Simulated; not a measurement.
Given:

End structure of the (11-21) surface of bulk 2H MoSe2 in its 1x1 cell (cut with top plane Mo + Se, bottom plane Mo + Se), outermost plane spacing 0.21 Å in the ideal cut:

```yaml
crystal:
  lattice:
    - [5.67596, 0.00000, 0.00000]
    - [2.83798, 12.83575, 0.00000]
    - [0.00000, 0.00000, 28.00000]
  atoms:
    - { symbol: Se, position: [0.71638, 0.88185, 0.28537] }
    - { symbol: Mo, position: [0.46692, 0.75892, 0.30666] }
    - { symbol: Se, position: [0.84412, 0.62749, 0.29958] }
    - { symbol: Se, position: [0.64969, 0.38372, 0.31340] }
    - { symbol: Mo, position: [0.02275, 0.26312, 0.33561] }
    - { symbol: Se, position: [0.77981, 0.13024, 0.33006] }
    - { symbol: Se, position: [0.19871, 0.90804, 0.34781] }
    - { symbol: Mo, position: [0.95730, 0.77007, 0.35161] }
    - { symbol: Se, position: [0.33832, 0.63563, 0.36308] }
    - { symbol: Se, position: [0.13982, 0.41276, 0.37606] }
    - { symbol: Mo, position: [0.52201, 0.27573, 0.38097] }
    - { symbol: Se, position: [0.27571, 0.14176, 0.39291] }
    - { symbol: Se, position: [0.70439, 0.91181, 0.40407] }
    - { symbol: Mo, position: [0.42314, 0.78725, 0.41251] }
    - { symbol: Se, position: [0.82963, 0.66156, 0.41855] }
    - { symbol: Se, position: [0.63060, 0.41948, 0.43277] }
    - { symbol: Mo, position: [0.03500, 0.29410, 0.44136] }
    - { symbol: Se, position: [0.75675, 0.16770, 0.44836] }
    - { symbol: Se, position: [0.19394, 0.93322, 0.46404] }
    - { symbol: Mo, position: [0.92752, 0.80331, 0.47140] }
    - { symbol: Se, position: [0.32441, 0.67307, 0.47883] }
    - { symbol: Se, position: [0.12004, 0.44075, 0.49200] }
    - { symbol: Mo, position: [0.51670, 0.31113, 0.49999] }
    - { symbol: Se, position: [0.24964, 0.18153, 0.50797] }
    - { symbol: Se, position: [0.68641, 0.94913, 0.52119] }
    - { symbol: Mo, position: [0.41972, 0.81890, 0.52862] }
    - { symbol: Se, position: [0.81604, 0.68898, 0.53597] }
    - { symbol: Se, position: [0.61327, 0.45455, 0.55163] }
    - { symbol: Mo, position: [0.01792, 0.32819, 0.55860] }
    - { symbol: Se, position: [0.73892, 0.20277, 0.56719] }
    - { symbol: Se, position: [0.18014, 0.96066, 0.58145] }
    - { symbol: Mo, position: [0.89931, 0.83496, 0.58750] }
    - { symbol: Se, position: [0.30510, 0.71038, 0.59593] }
    - { symbol: Se, position: [0.10629, 0.48049, 0.60710] }
    - { symbol: Mo, position: [0.48648, 0.34646, 0.61900] }
    - { symbol: Se, position: [0.24134, 0.20942, 0.62389] }
    - { symbol: Se, position: [0.66307, 0.98659, 0.63697] }
    - { symbol: Mo, position: [0.41622, 0.85219, 0.64838] }
    - { symbol: Se, position: [0.79552, 0.71413, 0.65217] }
    - { symbol: Se, position: [0.59875, 0.49175, 0.67002] }
    - { symbol: Mo, position: [0.97487, 0.35902, 0.66436] }
    - { symbol: Se, position: [0.72201, 0.23845, 0.68660] }
    - { symbol: Se, position: [0.16046, 0.99476, 0.70040] }
    - { symbol: Mo, position: [0.91448, 0.86319, 0.69336] }
    - { symbol: Se, position: [0.28719, 0.74059, 0.71468] }
```

Model: 45-atom slab, Mo15Se30, 11.8 Å thick at the start, 5x2x1 mesh, Fermi-Dirac 0.025 eV, dipole correction, all atoms relaxed; no symmetry held; no spin (no spin-polarised run to compare, though such a face may carry moments), no spin-orbit, no U. Its gap by band count is narrow, 0.12 eV on this mesh, and the smearing reaches across it.

**Question.** What is the computed ionisation potential (bulk valence edge below the top vacuum level) (unnamed code with PBE with D3(BJ) dispersion)?

**Answer.** 4.61 eV

**Question.** Give the surface energy (mean of both faces) at the level PBE with D3(BJ) dispersion.

**Answer.** 1.97 J/m²
